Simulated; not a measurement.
Registries of AlN-ML on AlN-ML (AlN-ML a predicted or substrate-bound sheet, here free); energies are over the lowest registry tried. The antiparallel registry without shift (Al atop N and N atop Al) is not ranked here, so the lowest of these need not be the sheet pair's ground state:

A. antiparallel, shifted by (2/3,1/3); facing Al atop Al
B. antiparallel, shifted by (1/3,2/3); facing N atop N
C. parallel, shifted by (1/3,2/3); facing Al atop N
D. parallel, no shift; facing Al atop Al and N atop N

Levels used, each named beside its values: PBE+D3(BJ) (plane waves to 420 eV, PAW); PBE (plane waves to 420 eV, PAW); r2SCAN (plane waves to 500 eV, PAW). Geometries and values that name no level are of the first. No spin–orbit coupling; PBE gaps are too small against experiment. A dipole correction is on.

Task: Order them by energy over the lowest registry, lowest first.

Result: C (0.0 meV/Å²), A (26.4 meV/Å²), B (28.5 meV/Å²), D (31.0 meV/Å²)
